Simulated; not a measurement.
Start from B (space group I4_132, No. 214; a = 4.653 Å; a hypothetical phase, not in the database extracts checked).

(Cell as relaxed with PBE.)

Levels (PAW): PBE (420 eV, no spin-orbit coupling); PBEsol (420 eV, spin-orbit coupling left out).

Each level relaxes its own structure.

```csv
base,PBE,PBEsol
volume per atom,12.59 Å³,12.43 Å³
lattice parameter a,465.3 pm,463.3 pm
band gap,1.48 eV,1.41 eV
```

Now apply this change: holes 1.0×10^21 cm⁻³, on a uniform background at fixed cell.

| quantity | PBE | PBEsol |
|---|---|---|
| gap between the host's bands | 1.51 eV | ___ |
| shift of the gap caused by the change | +0.02 eV | ___ |
| Fermi level relative to the doped band's edge (positive inside the band; to 0.05 eV) | +0.10 eV | ___ |
| gap character | indirect, P–H (20 % along) → Γ–P (20 % along) | ___ |

### Question
Predict the PBEsol column.

### Answer

- gap between the host's bands, PBEsol: 1.43 eV
- shift of the gap caused by the change, PBEsol: +0.02 eV
- Fermi level relative to the doped band's edge (positive inside the band; to 0.05 eV), PBEsol: +0.10 eV
- gap character, PBEsol: indirect, P–H (20 % along) → Γ–P (20 % along)

PBE's gap between the host's bands lies 0.073 eV above PBEsol's; the two agree on the shift of the gap caused by the change, Fermi level from band edge and gap character. Neither level is exact; PBEsol is the comparison here, not a measurement.

Charged cell with a jellium background: band edges are those of the host's band count, energies are not comparable with the neutral cell, and many-body gap narrowing is missing. Whether these cells are dynamically stable was not tested.
